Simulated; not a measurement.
wurtzite AlN, (11-20) cell, strained to ZnO (held in plane at the lattice of ZnO): strain +4.77 and +5.49 % in plane, -2.22 % along the normal after relaxing.

```xyz
8
Lattice="5.6802 0.0000 0.0000 0.0000 5.2938 0.0000 0.0000 0.0000 3.0607" Properties=species:S:1:pos:R:3 pbc="T T T"
Al    -0.0064    -0.0008     0.0000
N     -0.0292     1.9912     0.0000
Al     3.7932     2.6461     0.0000
N      3.8160     4.6381     0.0000
Al     2.8338    -0.0008     1.5303
N      2.8110     1.9912     1.5303
Al     0.9531     2.6461     1.5303
N      0.9759     4.6381     1.5303
```

Values marked by level come from PBE (plane waves to 420 eV, PAW); PBE with spin-orbit coupling (plane waves to 420 eV, PAW); HSE06 (plane waves to 420 eV, PAW); HSE06 with spin-orbit coupling (plane waves to 420 eV, PAW). Geometries and values that name no level are of the first. Values not marked SOC have no spin–orbit coupling; PBE gaps are too small against experiment. Its k-point mesh 6×6×10, Fermi–Dirac width 0.01 eV. HSE06 ran on meshes of its own (4×4×7, 3×3×6); its edges and gaps are taken over the mesh and over extra points off it, mostly where PBE has its edges.

All levels ran on one geometry.

```tsv
level	mesh	gap (eV)	valence edge over the mean potential (eV)	conduction edge (eV)
PBE	6×6×10	3.11	3.25	6.36
HSE06	4×4×7	4.40	2.34	6.75
PBE+SOC	6×6×10	3.11	3.25	6.36
HSE06+SOC	3×3×6	4.41	2.35	6.75
```
